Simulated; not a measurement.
The reference is Ir in the fcc (Cu type) structure (space group Fm-3m, No. 225; a = 3.871 Å). Axes: x, y, z lie along the cube axes.

It is then changed as follows: a pure shear with ε_xz = ε_zx = -0.0055, atoms relaxed at fixed cell.

Levels (PAW): PBE (420 eV, no spin-orbit coupling); r2SCAN (500 eV, scalar-relativistic without spin-orbit coupling).

The geometry is relaxed with PBE.

| Property | Result |
|---|---|
| PBE pressure | 0.1 GPa |

Question: What does r2SCAN give at this geometry for the pressure?

Answer: The pressure decreases by 7.4 GPa (0.1 GPa → -7.3 GPa).

Single points use the geometry relaxed with PBE. Their cutoffs differ, which shifts pressures a little. The cells carry an imposed strain or load. No phonon test of stability was made. All final runs are without spin polarisation.
